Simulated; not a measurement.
# Carrier properties of ZnS under load (space group P6_3mc)

Input:

```
CELL_PARAMETERS angstrom
      3.79908     0.00000     0.00000
     -1.89954     3.29010     0.00000
      0.00000     0.00000     6.23314
ATOMIC_POSITIONS crystal
  Zn 0.33333 0.66667 0.00033
  Zn 0.66667 0.33333 0.50033
  S  0.33333 0.66667 0.37467
  S  0.66667 0.33333 0.87467
```

These are PBE with spin-orbit coupling, rigid bands (plane waves, PAW) values and carry that method's errors. Condition of this run: hydrostatic pressure of -1 GPa (compression positive) (the target of the relaxation). How the cell was made: cell and atoms relaxed with PBEsol, then loaded as said.

- band gap = 2.22 eV
- electron conductivity mass (300 K, dilute) = 0.199 (x), 0.199 (y), 0.172 (z) mₑ
- hole conductivity mass (300 K, dilute) = 1.06 (x), 1.06 (y), 1.55 (z) mₑ
- effective density of states N_c (300 K) = 2.0e18 cm⁻³
- effective density of states N_v (300 K) = 3.5e19 cm⁻³
- density-of-states mass, electrons = 0.187 mₑ
- density-of-states mass, holes = 1.24 mₑ
- Seebeck coefficient, n-type 1e19 cm⁻³, 300 K = -109 μV/K
- Seebeck coefficient, p-type 1e19 cm⁻³, 300 K = 363 μV/K

Rigid bands; masses and Seebeck coefficients take one relaxation time τ for all states and one kind of carrier; polarons and phonon drag are left out. Geometry: cell and atoms relaxed with PBEsol.

ZnS under load (space group P6_3mc) is not the form stable at room temperature and pressure; it is a metastable, high-pressure, high- or low-temperature or hypothetical form.
